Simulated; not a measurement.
Base system: ZnTe in the zinc blende structure (space group F-43m, No. 216; a = 6.066 Å).

Levels (PAW): PBEsol (420 eV, scalar-relativistic without spin-orbit coupling); HSE06 (420 eV, no spin-orbit coupling).

Its gap is 1.24 eV with PBEsol and 2.37 eV with HSE06.

The change: Cd replaces 75.0 % of the Zn, ordered in a cell of 8 atoms (starting symmetry P-4m2) and fully relaxed.

With PBEsol the gap becomes 0.72 eV.

### Question
If the HSE06 correction stayed the same, what would the HSE06 gap be, and what does the HSE06 run give?

### Answer
A rigid correction of +1.13 eV gives 1.85 eV. The HSE06 run gives 1.72 eV, so the correction itself changes by -0.13 eV.

Single points use the geometry relaxed with PBEsol. Each cell is one ordered arrangement of few atoms, which overstates ordering effects compared with a random alloy. Spin-orbit coupling, missing from the scalar runs, can matter with Te. No phonon test of stability was made.
